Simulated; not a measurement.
Consider a (110) superlattice of 1 layers of SiC and 13 of GaN (both in the zinc blende type), in-plane lattice that of GaN; the cell holds Si1C1Ga13N13 (GaN held in this type, which need not be the stable form).

The numbers are results of PBE (plane waves to 420 eV, PAW), not measurements. Spin–orbit coupling is left out; PBE gaps are too small against experiment. Its k-point mesh 7×5×1, Fermi–Dirac width 0.01 eV.

Task: Predict its period and gap.

Result: 
- period = 22.39 Å
- in-plane lattice vector = 3.216 Å
- strain of bulk SiC held on this lattice, in plane and along the normal = +3.85 %, then -0.88 %
- PBE gap of the superlattice over the mesh and listed points off it = 1.61 eV
